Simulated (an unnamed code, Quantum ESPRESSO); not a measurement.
A Quantum ESPRESSO input for a self-consistent single point of ScAu4 (I4/m, 5 atoms in the cell) (DFT, LDA (PZ), plane waves, GBRV 1.5 ultrasoft (LDA) pseudopotentials):

```fortran
&CONTROL
  calculation = 'scf'
  prefix = 'pwscf'
  outdir = './tmp'
  pseudo_dir = './'
  tprnfor = .true.
  tstress = .true.
/
&SYSTEM
  ibrav = 7
  A = 6.609460000
  C = 4.066000000
  nat = 5
  ntyp = 2
  ecutwfc = 50
  ecutrho = 400
  occupations = 'smearing'
  smearing = 'fermi-dirac'
  degauss = 0.0073499
/
&ELECTRONS
  conv_thr = 1e-10
  mixing_beta = 0.4
/
ATOMIC_SPECIES
Sc    44.9559  sc_lda_v1.uspp.F.UPF
Au   196.9666  au_lda_v1.uspp.F.UPF
ATOMIC_POSITIONS {alat}
Sc    0.000000000    0.000000000    0.000000000
Au   -0.297180000    0.102350000    0.307589425
Au   -0.202820000    0.397650000    0.000000000
Au   -0.602350000    0.202820000    0.000000000
Au    0.102350000    0.297180000    0.307589425
K_POINTS {automatic}
6 6 6  0 0 0
```

Q: Write the same calculation as an input for the unnamed code.

A: This is the input that was run; spellings and numerical settings could be chosen otherwise.

Unnamed-code input:
```yaml
crystal:
  lattice:
    - [-3.304730, 3.304730, 2.033000]
    - [3.304730, -3.304730, 2.033000]
    - [3.304730, 3.304730, -2.033000]
  atoms:
    - { symbol: Sc, position_ang: [0.000000, 0.000000, 0.000000] }
    - { symbol: Au, position_ang: [0.676478, 1.964199, 2.033000] }
    - { symbol: Au, position_ang: [2.628252, 1.340531, 0.000000] }
    - { symbol: Au, position_ang: [1.340531, 3.981208, -0.000000] }
    - { symbol: Au, position_ang: [1.964199, -0.676478, 2.033000] }
kpoints:
  mp_grid: { grid: [6, 6, 6] }
hamiltonian:
  xc: lda
  pseudopotentials: { paw: { folder: ./paw }, kind: paw }
scf:
  occupations: { method: fermi_dirac, width: 0.0073 Ry }
output:
  forces: true
  eigenvalues: true
  stress: true
```

Basis settings and potentials, where a program has them, do not carry over. This input uses DFT, LDA (PW92), plane waves, PAW files made with PBE. LDA parametrisations can differ slightly between programs. The width in Ry is rounded to four decimals. Both were run: pressure -8.92 GPa in Quantum ESPRESSO and -8.63 in the unnamed code; largest force 0.010 eV/Å in Quantum ESPRESSO and 0.011 in the unnamed code. The unnamed code's pressure is the one without its finite-basis correction.

On the unnamed code: the starting cell comes from a database of computed structures (which also holds hypothetical and non-ambient phases and stackings), without a prior relaxation at this level. With a pressure of about -9 GPa the cell is away from its equilibrium volume at this level.

On Quantum ESPRESSO: the starting cell comes from a database of computed structures (which also holds hypothetical and non-ambient phases and stackings), without a prior relaxation at this level. With a pressure of about -9 GPa the cell is away from its equilibrium volume at this level.
